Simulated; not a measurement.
## ZrSe2: response to strain

Start from ZrSe2 in the CdI2 type structure (space group P-3m1, No. 164; layered, stacked along the Cartesian z axis; relaxed with 0.1 eV smearing).

```yaml
crystal:
  lattice:
    - [3.65982, 0.00000, 0.00000]
    - [-1.82991, 3.16950, 0.00000]
    - [0.00000, 0.00000, 5.84124]
  atoms:
    - { symbol: Zr, position: [0.00000, 0.00000, 0.00000] }
    - { symbol: Se, position: [0.33333, 0.66667, 0.27535] }
    - { symbol: Se, position: [0.66667, 0.33333, 0.72465] }
```

Cartesian axes are those of the cell as printed.

Strains are applied to the cell and any free atomic positions relax; under biaxial strain the out-of-plane vector relaxes too.

All numbers come from an electronic-structure code, PBEsol-D3(BJ), PAW, cutoff 420 eV, spin-orbit coupling left out.

Candidates:
(a) biaxial strain +1.00 %, plane normal [001], relaxed out of plane
(b) biaxial strain −1.50 %, plane normal [001], relaxed out of plane
(c) biaxial strain −1.00 %, plane normal [001], relaxed out of plane

Order them by out-of-plane strain, highest first.

(b) biaxial strain −1.50 %, plane normal [001], relaxed out of plane (+0.60 %), (c) biaxial strain −1.00 %, plane normal [001], relaxed out of plane (+0.40 %), (a) biaxial strain +1.00 %, plane normal [001], relaxed out of plane (-0.41 %)

Stability against distortions was not tested. All final runs are without spin polarisation.
